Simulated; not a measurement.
**Parameter sweep on a (111) slab of KNbO3 (cut from a parent of space group no. 99; 15 atoms in the cell)**

```
KNbO3
1.0
    5.59007     0.00000     0.00000
    2.79503     4.91972     0.00000
    0.00000     0.00000    17.93900
K Nb O
3 3 9
Cartesian
  2.51150   1.66782   6.06611
  5.30654   0.07988   8.40130
  5.30654   3.41166  10.73640
  5.30654   3.38359   7.26860
  2.51151   1.79565   9.60381
  5.30654   0.20772  11.93900
  6.70406   4.04169   6.00580
  3.90902   4.04169   6.00580
  5.30654   1.57353   6.00000
  3.90902   2.45375   8.34101
  6.70406   2.45375   8.34101
  5.30654   4.90532   8.33519
  1.11399   0.86581  10.67620
  3.90902   0.86581  10.67620
  2.51151   3.31738  10.67040
```

Base run A: PBE, PAW files, self-consistent single point.

Its settings: basis.ecutwfc = 420 eV; kpoints.mp_grid.grid = 3 3 1; hamiltonian.xc = pbe; hamiltonian.pseudopotentials = {kind: paw} (the program's default PAW files); scf.occupations.method = cold; scf.occupations.width = 0.1 eV; efield.axis = 3; efield.dipole_correction = true.

The starting cell comes from a database of computed structures (which also holds hypothetical and non-ambient phases and stackings), without a prior relaxation at this level. The slab is cut from that crystal, and its faces are unrelaxed. Its lattice was rescaled in the plane by a random factor within 2.5 % of one. Spin polarisation is off. In the base run, forces exceed 1 eV/Å.

A dash stands where there is no value to compare (another energy zero or no entropy term, no result, no spin, no clean gap, or a mesh too coarse for one). 

Run A gave: largest force (eV/Å) 6.683.

Runs:
- B: hamiltonian.hubbard.sites: default → [{species: Nb, l: d, u_eff: 1.0}] eV; hamiltonian.hubbard.projectors: default → ortho-atomic [PBE+U]
- C: hamiltonian.hubbard.sites: default → [{species: Nb, l: d, u_eff: 2.0}] eV; hamiltonian.hubbard.projectors: default → ortho-atomic [PBE+U]
- D: hamiltonian.hubbard.sites: default → [{species: Nb, l: d, u_eff: 3.0}] eV; hamiltonian.hubbard.projectors: default → ortho-atomic [PBE+U]
- E: hamiltonian.hubbard.sites: default → [{species: Nb, l: d, u_eff: 4.0}] eV; hamiltonian.hubbard.projectors: default → ortho-atomic [PBE+U]
- F: hamiltonian.hubbard.sites: default → [{species: Nb, l: d, u_eff: 5.0}] eV; hamiltonian.hubbard.projectors: default → ortho-atomic [PBE+U]
- G: hamiltonian.hubbard.sites: default → [{species: Nb, l: d, u_eff: 6.0}] eV; hamiltonian.hubbard.projectors: default → ortho-atomic [PBE+U]
- I: hamiltonian.hubbard.sites: default → [{species: Nb, l: d, u_eff: 8.0}] eV; hamiltonian.hubbard.projectors: default → ortho-atomic [PBE+U]

Question: What does run D change against A?

Answer: The largest force goes from 6.683 to 5.795 eV/Å.

Question: What does run C change against A?

Answer: The largest force goes from 6.683 to 6.153 eV/Å.

```tsv
run	largest force (eV/Å)	Hubbard energy (eV/atom)
A	6.683	–
B	6.588	0.211
C	6.153	0.389
D	5.795	0.568
E	5.426	0.741
F	5.068	0.908
G	4.714	1.067
I	4.151	1.365
```

Keys are those of the program.
